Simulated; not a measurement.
## Co, three planes-slab (1×1) on hcp Re, six planes-slab (1×1), started at antiparallel, shifted by (2/3,1/3) (facing atoms over hollows or bridges; layers strained to one cell; started ferromagnetic); the local minimum reached from a spacing of 2.2 Å, and another start can end elsewhere

Computed with PBE+D3(BJ) (plane waves to 420 eV, PAW). Scalar-relativistic, without spin–orbit coupling. Its k-point mesh 18×18×1, Fermi–Dirac width 0.05 eV. A dipole correction is on.

The gap between facing atomic planes comes out as 2.05 Å, the step of the vacuum level across the stack (top less bottom) comes out as -0.42 eV and the in-plane strain of Co, three planes-slab against the same thin slab relaxed alone comes out as +13.0 %. The interaction energy of the frozen layers comes out as -366.1 meV/Å² and the interaction energy without the D3 term at this geometry is -286.9 meV/Å². The work functions of the lower and upper faces is 4.97 and 4.55 eV.

```
CoRe2
1.0
    2.74271     0.00000     0.00000
   -1.37136     2.37526     0.00000
    0.00000     0.00000    35.29000
Re Co
6 3
Cartesian
  0.00000   1.58350   9.10043
  1.37136   0.79175  11.21974
  0.00000   1.58350  13.52129
  1.37136   0.79175  15.71414
  0.00000   1.58350  17.98647
  1.37136   0.79175  20.17848
  0.00000   1.58350  22.22656
  0.00000   0.00000  24.12708
  0.00000   1.58350  25.91581
```
Starting moments (μB, in the order of the record's atoms Re Re Re Re Re Re Co Co Co): 0.0 0.0 0.0 0.0 0.0 0.0 1.7 1.7 1.7.
